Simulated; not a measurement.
Consider this model of liquid or glassy (it is in mid-quench) Ga20O30. The frame is taken from the quench, at a set temperature of 1740 K (mean kinetic temperature of the ramp that ends there 1817 K), run with the CHGNet potential and a short-range wall. O atoms were pushed apart under 1.9 Å during the dynamics, to hinder bonds among them. The volume is set by the preparation, not predicted. It is a model cell: composition and starting density were chosen by hand, and all elements were melted together. The stretch lasted under a few ps.

```
Ga2O3
1.0
    8.73821     0.00000     0.00000
    0.00000     8.73821     0.00000
    0.00000     0.00000     8.73821
Ga O
20 30
Cartesian
  7.74223   3.60098   1.30706
  6.36345   6.28872   5.50209
  1.39368   8.38641   3.18195
  8.73792   1.19882   5.41892
  5.89841   5.77709   0.21853
  5.09702   3.58452   7.34352
  6.53613   3.21352   4.44769
  1.76133   3.08358   8.33386
  7.61764   8.52359   8.46681
  3.66183   6.36064   6.50114
  1.26820   3.01821   3.25873
  3.93895   8.32316   2.74808
  1.25514   5.28865   5.14486
  1.83626   8.26436   7.14977
  0.26561   5.88555   8.01813
  5.53040   0.92255   5.74679
  4.47403   5.01742   3.32705
  6.75282   0.54781   2.71256
  4.45365   3.09470   1.45911
  4.65237   0.03251   8.70165
  4.64983   1.30454   7.21085
  5.56018   1.21455   4.01696
  4.69478   5.17404   1.59249
  4.91261   7.49564   5.27138
  5.26408   5.56424   7.01982
  3.63418   3.24114   8.61838
  0.62060   7.59389   8.35818
  8.35238   8.69956   3.70704
  6.32165   3.73572   8.71302
  1.44527   4.48594   7.19466
  2.02084   1.29727   3.88910
  7.31103   0.40173   6.52085
  5.59709   7.75000   2.63254
  8.25164   2.74372   4.32099
  7.91289   5.51884   0.71776
  5.93617   2.84268   6.16068
  3.54656   7.65013   7.70150
  2.71832   7.24203   3.12757
  4.25794   1.07376   1.45968
  0.85623   2.99535   1.39832
  3.41814   3.47554   2.94626
  0.62950   4.68213   3.50933
  3.23446   4.92245   5.09304
  7.83772   5.88028   6.37363
  1.81595   6.73831   6.00975
  7.78951   0.80911   1.12253
  6.24706   7.51874   8.40848
  1.20666   1.41273   6.99760
  6.30179   4.94957   3.80979
  6.41415   2.65851   2.44064
```

Level of theory: PBE, scalar-relativistic without spin-orbit coupling (plane waves to 420 eV, PAW). Sampling: one k-point at (1/4, 1/4, 1/4); Fermi-Dirac width 0.1 eV; no spin polarisation.

### Question
What static pressure (without the ions' kinetic part) does the frame have on this sampling and cutoff?

### Answer
16.2 kbar

### Question
Which atoms bear the largest forces, and how large is the r.m.s. force component?

### Answer
O36 (7.11 eV/Å along [0.51, -0.12, -0.85]), Ga12 (5.96 eV/Å along [0.80, 0.60, -0.01]), Ga10 (4.84 eV/Å along [0.20, -0.37, -0.91]), Ga6 (4.70 eV/Å along [-0.62, 0.24, 0.74]), O47 (4.21 eV/Å along [-0.97, -0.20, 0.14]), Ga3 (4.20 eV/Å along [-0.82, 0.49, 0.29]), Ga9 (4.18 eV/Å along [0.74, 0.47, -0.48]), O21 (4.02 eV/Å along [-0.42, -0.41, 0.81]). The r.m.s. component is 1.65 eV/Å.
